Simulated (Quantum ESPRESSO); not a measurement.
```xyz
4
Lattice="4.2943 0.0000 0.0000 0.0000 4.2943 0.0000 0.0000 0.0000 16.3121" Properties=species:S:1:pos:R:3 pbc="T T T"
Na     0.0000     0.0000     7.1040
Na     2.1472     2.1472     5.0000
Na     0.0000     0.0000    11.3121
Na     2.1472     2.1472     9.2081
```

Computed with vdW-DF2, GBRV 1.5 ultrasoft (PBE) pseudopotentials (plane waves; Quantum ESPRESSO).

The set-up and first iterations of a Quantum ESPRESSO log for a (001) slab of Na (cut from a parent of space group no. 229; 4 atoms in the cell):

```
     Message from routine setup:
     using ibrav=0 with symmetry is DISCOURAGED, use correct ibrav instead
     G-vector sticks info
     --------------------
     sticks:   dense  smooth     PW     G-vecs:    dense   smooth      PW
     Sum        1049     845    241                97011    69377   11107

     bravais-lattice index     =            0
     lattice parameter (alat)  =       8.1151  a.u.
     unit-cell volume          =    2029.9917 (a.u.)^3
     number of atoms/cell      =            4
     number of atomic types    =            1
     number of electrons       =        36.00
     number of Kohn-Sham states=           22
     kinetic-energy cutoff     =      40.0000  Ry
     charge density cutoff     =     200.0000  Ry
     scf convergence threshold =      1.0E-09
     mixing beta               =       0.4000
     number of iterations used =            8  local-TF  mixing
     Exchange-correlation= VDW-DF2
   [... lines left out ...]
     %   R. Sabatini et al., J. Phys.: Condens. Matter 24, 424209 (2012).   %
     %                                                                      %
     %%%%%%%%%%%%%%%%%%%%%%%%%%%%%%%%%%%%%%%%%%%%%%%%%%%%%%%%%%%%%%%%%%%%%%%%

     %%%%%%%%%%%%%%%%%%%%%%%%%%%%%%%%%%%%%%%%%%%%%%%%%%%%%%%%%%%%%%%%%%%%%%%%
     %                                                                      %
     %  vdW-DF NEWS:                                                        %
     %                                                                      %
     %  * vdW-DF3 is now available. DOI: 10.1021/acs.jctc.0c00471           %
     %    use with input_dft = 'vdW-DF3-opt1' or 'vdW-DF3-opt2'             %
     %                                                                      %
     %  * Unscreened and range-separated hybrid vdW-DF-cx functionals       %
     %    DOI: 10.1063/1.4986522 and 10.1088/1361-648X/ac2ad2               %
     %    use with input_dft = 'vdW-DF-cx0'    and 'vdW-DF-ahcx'            %
     %  * Unscreened and range-separated hybrid vdW-DF2-b86r functionals    %
     %    DOI: 10.1063/1.4986522 and DOI: 10.1103/PhysRevX.12.041003        %
     %    use with input_dft = 'vdW-DF2-br0' and 'vdW-DF2-ahbr'             %
     %                                                                      %
     %%%%%%%%%%%%%%%%%%%%%%%%%%%%%%%%%%%%%%%%%%%%%%%%%%%%%%%%%%%%%%%%%%%%%%%%
     Self-consistent Calculation

     iteration #  1     ecut=    40.00 Ry     beta= 0.40

     Threshold (ethr) on eigenvalues was too large:
     Diagonalizing with lowered threshold

     total energy              =    -383.30339647 Ry
     estimated scf accuracy    <       0.07725335 Ry

     iteration #  2     ecut=    40.00 Ry     beta= 0.40

     total energy              =    -383.29039180 Ry
     estimated scf accuracy    <       0.04802736 Ry

     iteration #  3     ecut=    40.00 Ry     beta= 0.40

     total energy              =    -383.29607464 Ry
     estimated scf accuracy    <       0.00238993 Ry
```

Task: How does the run end?

Result: The run converged in 26 iterations. Its thresholds were met; that alone does not show that basis and mesh suffice. It ends on: free energy E − TS -5215.0146 eV; Fermi level (on the code's own zero) -0.66 eV; pressure averaged over the cell with its vacuum -0.45 GPa; largest force (vector length) 0.055 eV/Å. The log goes on:

```
   [... 21 blocks of this kind left out ...]

     iteration # 25     ecut=    40.00 Ry     beta= 0.40

     total energy              =    -383.29650406 Ry
     estimated scf accuracy    <          7.0E-09 Ry

     iteration # 26     ecut=    40.00 Ry     beta= 0.40
     End of self-consistent calculation

     the Fermi energy is    -0.6611 ev

!    total energy              =    -383.29650269 Ry
     estimated scf accuracy    <          6.1E-10 Ry
     smearing contrib. (-TS)   =      -0.01023731 Ry
     internal energy E=F+TS    =    -383.28626538 Ry

     convergence has been achieved in  26 iterations

     Forces acting on atoms (cartesian axes, Ry/au):

     atom    1 type  1   force =     0.00000000    0.00000000    0.00017311
     atom    2 type  1   force =     0.00000000    0.00000000    0.00214475
     atom    3 type  1   force =     0.00000000    0.00000000   -0.00214475
     atom    4 type  1   force =     0.00000000    0.00000000   -0.00017311

     Total force =     0.003043     Total SCF correction =     0.000020

          total   stress  (Ry/bohr**3)                   (kbar)     P=       -4.47
  -0.00003673   0.00000000   0.00000000           -5.40        0.00        0.00
   0.00000000  -0.00003673   0.00000000            0.00       -5.40        0.00
   0.00000000   0.00000000  -0.00001765            0.00        0.00       -2.60

   JOB DONE.
```

For comparison: a first run (DFT, PBE, plane waves, GBRV 1.5 ultrasoft (PBE) pseudopotentials) was changed to give this one (input_dft: default → vdw-df2), and from it to this one the largest force goes from 0.023 to 0.055 eV/Å.

The starting cell comes from a database of computed structures (which also holds hypothetical and non-ambient phases and stackings), without a prior relaxation at this level. The slab is cut from that crystal, and its faces are unrelaxed. Its lattice was rescaled in the plane by a random factor within 2.5 % of one.

The run was DFT, vdW-DF2, plane waves, GBRV 1.5 ultrasoft (PBE) pseudopotentials. Main settings of its input:

* **ecutwfc**: 40 Ry
* **ecutrho**: 200 Ry
* **occupations**: smearing
* **smearing**: fermi-dirac
* **degauss**: 0.0099958 Ry
* **input_dft**: vdw-df2
* **mixing_mode**: local-TF
* **potentials**: {Na: na_pbe_v1.5.uspp.F.UPF}
* **K_POINTS**: automatic 6 6 1 0 0 0
* **conv_thr**: 1e-09 Ry
* **mixing_beta**: 0.4
